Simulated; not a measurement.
# Response to strain in BaAg2GeS4

Base system: BaAg2GeS4 (space group I-42m, No. 121).

```xyz
8
Lattice="-3.4230 3.4230 4.1397 3.4230 -3.4230 4.1397 3.4230 3.4230 -4.1397" Properties=species:S:1:pos:R:3 pbc="T T T"
Ge     0.0000     0.0000     4.1397
Ag     0.0000     3.4230     2.0699
Ag     3.4230     0.0000     2.0699
S      1.2983     1.2983     2.8478
S      1.2983    -1.2983     5.4316
S      2.1246     2.1246    -1.2919
S     -1.2983     1.2983     5.4316
Ba     0.0000     0.0000     0.0000
```

Cartesian axes are those of the cell as printed.

Strains are applied to the cell and any free atomic positions relax; under biaxial strain the out-of-plane vector relaxes too.

The values are results of PBE/PAW, no spin-orbit coupling, not measurements.

| biaxial strain, plane normal [001], relaxed out of plane (%) | band gap (eV) |
|---|---|
| 0 | 0.55 |
| 0.75 | ? |
| 1.5 | 0.41 |
| 2.25 | 0.35 |
| 3 | 0.30 |

Task: Fit E_g = E₀ + Dε (ε in %) to the rows shown and predict the withheld row.

Result: Least squares on the printed values gives E₀ = 0.54 eV, D = -84.2 meV per % of strain (largest residual 0.01 eV); this predicts 0.48 eV, and the run gives 0.48 eV, in agreement.

No phonon test of stability was made.
